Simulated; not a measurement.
**Hypothetical zinc blende PbTe: thickness series**

Consider PbTe in the zinc blende structure (space group F-43m, No. 216; a = 7.2844 Å; a hypothetical phase, not in the database extracts checked). Axes: x, y, z lie along the cube axes.

Free-standing slabs (2 atom(s) a layer) normal to [110] with 15 Å of vacuum; in-plane cell held at bulk, atoms relaxed from their bulk positions. In the slabs of 4 to 6 layers the atoms moved far from the zinc blende arrangement, so their gaps reflect this rebuilding as well as the thickness. The single layer started flat and stayed flat: its mirror symmetry allows no force out of the plane, so buckling was not tried.

Computed with r2SCAN, no SOC.

```csv
case,gap character,shortest interatomic distance,smallest direct gap,thickness between the outermost nuclei
base,–,3.154 Å,1.37 eV,–
1 layer,"indirect, Z–U (14 % along) → X",3.014 Å,1.31 eV,–
2 layers,"indirect, Γ–X (43 % along) → Γ",2.986 Å,1.74 eV,2.71 Å
3 layers,"indirect, Γ–X (43 % along) → Z",3.036 Å,1.38 eV,5.16 Å
4 layers,"indirect, Γ–X (60 % along) → k = (0, 0.400, 0) in the run's primitive reciprocal basis",2.962 Å,1.56 eV,6.23 Å
5 layers,"indirect, k = (0.286, 0.200, 0) in the run's primitive reciprocal basis → Γ–Z (67 % along)",3.023 Å,1.22 eV,9.63 Å
6 layers,"indirect, k = (0.286, 0.400, 0) in the run's primitive reciprocal basis → k = (0, 0.200, 0) in the run's primitive reciprocal basis",2.980 Å,1.05 eV,11.40 Å
```

With Pb and Te present, leaving out spin-orbit coupling can change the band edges. Whether these cells are dynamically stable was not tested. k-point labels follow each cell's own Brillouin zone.
